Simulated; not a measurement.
Step by step: formation energy of Fe_Al in Al (fcc, Fm-3m)

Subject: the formation energy of Fe_Al in Al (fcc, Fm-3m). Reaction: 107 Al (fcc) + Fe (bcc) → cell A.

A: a supercell of 108 sites of Al (fcc, Fm-3m) with Fe on an Al site (12 Al at 2.78 Å); spin state with PBE: net moment 1.2 μB a cell.

Fe (bcc, Im-3m), 1 atom in the cell; spin state with PBE: net moment 2.2 μB a cell.

Setting: static, neutral cells (PAW) whose structures rest at the PBE level. The program runs with its default PAW set. Other levels take these structures. The lattices are those relaxed with PBE, so at other levels the solids can be strained, which adds to the spread. Larger cells are relaxed from a start prepared with the learned potential CHGNet, on a coarser mesh till forces fall under 0.03 eV/Å, which some starts already meet. A dispersion term (D3(BJ), or D4 for r2SCAN) was computed beside these levels and is taken off wherever the name lacks it. The PAW files were made for PBE and serve at the other functionals too. Space groups of crystals are read within 0.01 Å. Spin states are those reached from the starting moments, not proven ground states. Mesh and cell size may move defect energies by 0.1 eV or more. Cell A has symmetry Pm-3m within 0.02 Å and got no random move, so less symmetric positions, which may lie lower, weren't tried.

Total energies of the cells in eV, at zero smearing width. They compare only within one column; the weights balance every element.

| cell | atoms | weight | PBE | RPBE |
|---|---|---|---|---|
| A: Al:Fe_Al | 108 | +1 | -61993.23168 | -62312.53749 |
| Al (fcc) | 108 | −107/108 | -58049.82148 | -58367.19284 |
| Fe (bcc) | 1 | −1 | -4480.48514 | -4485.26538 |

PBE: (-61993.23168) − 107/108 × (-58049.82148) − (-4480.48514) = -0.423 eV.

RPBE: (-62312.53749) − 107/108 × (-58367.19284) − (-4485.26538) = -0.516 eV.
